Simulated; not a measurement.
A run: KMgF3 with a change (tensor shear ε_xy = +1.67 %); Kohn–Sham DFT with the PBE functional, run with PAW and 420 eV plane waves, no spin-orbit coupling.

Input:

Input:
```yaml
crystal:
  lattice:
    - [4.0541243918, 0.0677038773, 0]
    - [0.0677038773, 4.0541243918, 0]
    - [0, 0, 4.0541243918]
  atoms:
    - { symbol: K, position: [0, 0, 0] }
    - { symbol: Mg, position: [0.5, 0.5, 0.5] }
    - { symbol: F, position: [0.5, 0, 0.5] }
    - { symbol: F, position: [0, 0.5, 0.5] }
    - { symbol: F, position: [0.5, 0.5, 0] }
basis: { ecutwfc: 420, ecutrho_ratio: 4, xc_grid: 2, fft_grid_basis: typed }
kpoints: { mp_grid: { grid: [8, 8, 8] } }
hamiltonian:
  xc: pbe
  dispersion: none
  pseudopotentials: { kind: paw }
scf: { occupations: { method: fermi_dirac, width: 0.05 }, convergence: { dr2_threshold: 0.0000000005 } }
relax: { f_tol: 0.005, max_steps: 50 }
output: { forces: true, stress: true }
checkpoint: { write: state.ck, write_every: 1000 }
```

Output (explanatory and most iteration lines left out):

```
Relaxation: its limit of steps is 50 (relax.max_steps)
Pseudopotential: K, paw, valence charge 9
Pseudopotential: Mg, paw, valence charge 10
Pseudopotential: F, paw, valence charge 7
Crystal: 5 atoms, lattice volume = 66.615 Å³
Basis set: ecut = 420 eV, 1321 PW (Γ), exchange–correlation on 60×60×60 points (8 copies of the dense FFT grid, shifted against one another)
Bands: 25, of which v1, the nominal top of the filled ones, is band 20 counted from 1 (19 counted from 0)
Symmetry: 8 space group operations
Space group: Cmmm (ITA 65), of the structure as read, at distance tolerance 4.1e-5 Å
k-points: 105 of 512
Functional: x = pbe(κ = 0.804, μ = 0.2195149727645171), c = pbe(β = 0.06672455060314922)
SCF iter   1: F=—  HF=-5894.726084 eV  |F-HF|=—  |Δ(HF+E_count)|=         —  Δρ=4.98e-4  dr2=5.04e-5  ethr=1.77e-3  ⟨swp⟩=6.1  Hψ=12501  notcnv=0
SCF iter   2: F=—  HF=-5894.726800 eV  |F-HF|=—  |Δ(HF+E_count)|=   7.16e-4  Δρ=2.97e-4  dr2=2.85e-5  ethr=1.26e-7  ⟨swp⟩=3.0  Hψ=6981  notcnv=0
SCF 1 converged in 7 iterations: F = -5894.726929 eV  dr2 = 1.34e-10
relax step   1: F+E_penalty+E_count = -5894.72692926 eV  Δ(F+E_penalty+E_count) = +0.000e0 eV  max|allowed force component| = 5.112e-29 eV/Å  Δτ_max = 0.0000 Å  (7 SCF iters, accepted)
SCF converged after 7 iterations
Free energy (F): -5894.726929 eV
Internal energy: -5894.726929 eV  (E = F + TS)
E sigma→0 (E₀):  -5894.726929 eV
Fermi energy:    5.964344 eV
--- Forces (eV/Å), atoms counted from 1 ---
  atom   1  K     -0.00000000     0.00000000     0.00000000
  atom   2  Mg    -0.00000000    -0.00000000     0.00000000
  atom   3  F      0.00000000    -0.00000000     0.00000000
  atom   4  F      0.00000000     0.00000000     0.00000000
  atom   5  F      0.00000000     0.00000000     0.00000000
--- Stress (GPa, compression-positive) ---
        0.052792      -1.467006       0.000000
       -1.467006       0.052792       0.000000
        0.000000       0.000000       0.022851
  P = ⅓ Tr σ = 0.0428 GPa (0.428 kbar)
--- Relaxed structure (1 steps of the walk, 1 accepted, 0 SCFs on fresh bases) ---
  atoms:
    - { symbol: K, position: [0.0, 0.0, 0.0] }
    - { symbol: Mg, position: [0.49999999999999994, 0.49999999999999994, 0.49999999999999994] }
    - { symbol: F, position: [0.5, 1.734723475976807e-18, 0.49999999999999994] }
    - { symbol: F, position: [1.734723475976807e-18, 0.5, 0.49999999999999994] }
    - { symbol: F, position: [0.49999999999999994, 0.49999999999999994, 0.0] }
```

The cells carry an imposed strain or load. No phonon test of stability was made. The cell was made from KMgF$_{3}$ in the cubic perovskite structure (space group Pm-3m, No. 221) by this change: tensor shear ε_xy = +1.67 %.
